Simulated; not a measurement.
Start of a relaxation of a zigzag MoS2 nanoribbon, N = 4, bare edges:

```xyz
12
Lattice="20.5000 0.0000 0.0000 0.0000 14.5000 0.0000 0.0000 0.0000 3.1800" Properties=species:S:1:pos:R:3 pbc="T T T"
S      5.6600     5.6933     0.0000
S      5.6600     8.8066     0.0000
Mo     6.5780     7.2500     1.5900
S      8.4140     5.6933     1.5900
S      8.4140     8.8066     1.5900
Mo     9.3320     7.2500     0.0000
S     11.1680     5.6933     0.0000
S     11.1680     8.8066     0.0000
Mo    12.0860     7.2500     1.5900
S     13.9220     5.6933     1.5900
S     13.9220     8.8066     1.5900
Mo    14.8400     7.2500     0.0000
```
Starting moments (μB, in the order of the record's atoms S S Mo S S Mo S S Mo S S Mo): -0.4 -0.4 -0.4 0.0 0.0 0.0 0.0 0.0 0.0 0.4 0.4 0.4.

Method: PBE (plane waves to 420 eV, PAW). Mesh 1×1×20. Collinear spin, started with opposed moments. It repeats along c; a and b span vacuum. An idealised model, cut from the flat sheet. Values not marked SOC lack spin–orbit coupling. No Hubbard term is applied. Fermi–Dirac width 0.05 eV. The two edges differ, and the field of the images 11 Å away isn't corrected. Atoms and the period are free.

### Question
What does it relax into, and how much energy is released?

### Answer
The free energy falls by 0.185 eV a period.

```xyz
12
Lattice="20.5000 0.0000 0.0000 0.0000 14.5000 0.0000 0.0000 0.0000 3.1300" Properties=species:S:1:pos:R:3 pbc="T T T"
S      5.5809     5.7485     0.0000
S      5.5809     8.7515     0.0000
Mo     6.5671     7.2500     1.5650
S      8.4073     5.6804     1.5650
S      8.4073     8.8196     1.5650
Mo     9.3457     7.2500     0.0000
S     11.1851     5.6854     0.0000
S     11.1851     8.8146     0.0000
Mo    12.1224     7.2500     1.5650
S     14.0000     5.6626     1.5650
S     14.0000     8.8374     1.5650
Mo    14.7822     7.2500     0.0000
```
